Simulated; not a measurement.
Start from BAs in the zinc blende structure (space group F-43m, No. 216; a = 4.768 Å).

It is then changed as follows: a hydrostatic pressure of 0.9 GPa.

Levels (PAW): PBEsol (420 eV, scalar-relativistic without spin-orbit coupling); HSE06 (420 eV, without spin-orbit coupling).

The geometry is relaxed with PBEsol.

| Item | Result |
|---|---|
| PBEsol lowest conduction level above the VBM at special points | X 1.31 eV; U 1.94 eV; K 1.94 eV; Γ 3.26 eV |

Problem. What does HSE06 give at this geometry for the lowest conduction level above the VBM at special points?

Solution. The lowest conduction level above the VBM at special points goes from X 1.31 eV; U 1.94 eV; K 1.94 eV; Γ 3.26 eV to X 2.05 eV; U 2.75 eV; K 2.75 eV; Γ 4.13 eV.

Single points use the geometry relaxed with PBEsol. HSE06 was sampled on its mesh, a few special points and the semilocal edge points, so its gap is an upper bound. The levels and masses belong to the bands next to the band gap. Load acts through the strain it causes; cell and atoms are relaxed under it. No phonon test of stability was made.
